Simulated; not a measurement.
CsPbCl3: response to strain

Base system: CsPbCl3 in the cubic perovskite structure (space group Pm-3m, No. 221).

```yaml
crystal:
  lattice:
    - [5.73561, 0.00000, 0.00000]
    - [0.00000, 5.73561, 0.00000]
    - [0.00000, 0.00000, 5.73561]
  atoms:
    - { symbol: Cs, position: [0.00000, 0.00000, 0.00000] }
    - { symbol: Pb, position: [0.50000, 0.50000, 0.50000] }
    - { symbol: Cl, position: [0.50000, 0.00000, 0.50000] }
    - { symbol: Cl, position: [0.00000, 0.50000, 0.50000] }
    - { symbol: Cl, position: [0.50000, 0.50000, 0.00000] }
```

Cartesian axes are those of the cell as printed.

Strains are applied to the cell and any free atomic positions relax.

All numbers come from PBE (PAW; 420 eV plane waves; no spin-orbit coupling).

Notes on the quantities. energy relative to the base: free energy F.

| case | energy relative to the base | band gap | volume per atom |
|---|---|---|---|
| base | 0 meV/atom | 2.21 eV | 37.74 Å³ |
| tensor shear ε_xy = +1.67 % | +0.7 meV/atom | 2.15 eV | 37.73 Å³ |
| tensor shear ε_xy = +2.00 % | +1.0 meV/atom | 2.14 eV | 37.72 Å³ |
| tensor shear ε_xy = +0.33 % | 0.0 meV/atom | 2.20 eV | 37.74 Å³ |
| tensor shear ε_xy = +1.33 % | +0.4 meV/atom | 2.16 eV | 37.73 Å³ |
| tensor shear ε_xy = +1.00 % | +0.2 meV/atom | [?] | 37.73 Å³ |
| tensor shear ε_xy = +0.67 % | +0.1 meV/atom | 2.18 eV | 37.74 Å³ |

**Question.** Complete the table.

**Answer.** 
- tensor shear ε_xy = +1.00 %, band gap: 2.17 eV

Spin-orbit coupling, missing from the scalar runs, can matter with Pb. No phonon test of stability was made. Many cubic perovskites are stable only at high temperature; tilts and polar distortions were not tested. This is not the structure that CsPbCl3 has at room temperature and ambient pressure.
